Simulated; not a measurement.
Take HfO2 in the fluorite structure (space group Fm-3m, No. 225; a = 5.098 Å) as the base. Axes: x, y, z lie along the cube axes.

Level of theory: PBE, PAW, cutoff 420 eV, without spin-orbit coupling.

Strains are applied to the cell and any free atomic positions relax.

One change was made to it. Results:

The electron mass becomes 1.2 mₑ along k, 0.75 mₑ across (at X) (base: 1.2 mₑ along k, 0.74 mₑ across (at X)); the energy goes up by 1.8 meV/atom.

Which change produced these results?
A. uniaxial strain ε_zz = +1.00 %
B. uniaxial strain ε_zz = −3.00 %
C. uniaxial strain ε_zz = +2.00 %

A, uniaxial strain ε_zz = +1.00 %. For comparison, the electron mass in the other runs: uniaxial strain ε_zz = +2.00 % gives 0.46 mₑ along z, 1.2 mₑ across (at Γ); uniaxial strain ε_zz = −3.00 % gives 1.7 mₑ along z, 0.56 mₑ across (at Γ).

Spin-orbit coupling, missing from the scalar runs, can matter with Hf. The levels and masses belong to the bands next to the band gap. Effective masses come from finite differences of ±0.01 Å⁻¹. Along k means along the line from Γ to the band edge. Stability against distortions was not tested. This is not the structure that HfO2 has at room temperature and ambient pressure.
